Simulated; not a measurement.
Take MoSe2 in the 2H-MoS2 type structure (space group P6_3/mmc, No. 194; layered, stacked along the Cartesian z axis) as the base.

```yaml
crystal:
  lattice:
    - [3.30541, 0.00000, 0.00000]
    - [-1.65270, 2.86257, 0.00000]
    - [0.00000, 0.00000, 13.09574]
  atoms:
    - { symbol: Mo, position: [0.33333, 0.66667, 0.25000] }
    - { symbol: Mo, position: [0.66667, 0.33333, 0.75000] }
    - { symbol: Se, position: [0.33333, 0.66667, 0.62344] }
    - { symbol: Se, position: [0.66667, 0.33333, 0.12344] }
    - { symbol: Se, position: [0.66667, 0.33333, 0.37656] }
    - { symbol: Se, position: [0.33333, 0.66667, 0.87656] }
```

Cartesian axes are those of the cell as printed.

Method: r2SCAN+rVV10, PAW, 500 eV (without spin-orbit coupling).

For the base:

| Property | Result |
|---|---|
| Hole mass | 1.2 mₑ along c, 0.83 mₑ across (at Γ) |

The change: compressive biaxial strain of 2.35 % in the plane normal to [001], as in epitaxy on a mismatched substrate; the out-of-plane cell vector and the atoms relax.

**Question.** How does this affect the in-plane stress?

**Answer.** The mean in-plane stress (compression positive) amounts to +5.8 GPa.

**Question.** Estimate the effect on the hole mass.

**Answer.** The hole mass becomes 0.95 mₑ out of plane, 1.2 mₑ in plane (at Γ) (base: 1.2 mₑ along c, 0.83 mₑ across (at Γ)).

**Question.** What does the calculation give for the ratio −ε⊥/ε∥ after the change?

**Answer.** The ratio −ε⊥/ε∥ amounts to 0.48.

The levels and masses belong to the bands next to the band gap. Masses are band curvatures over ±0.01 Å⁻¹ around the edge. Stability against distortions was not tested.
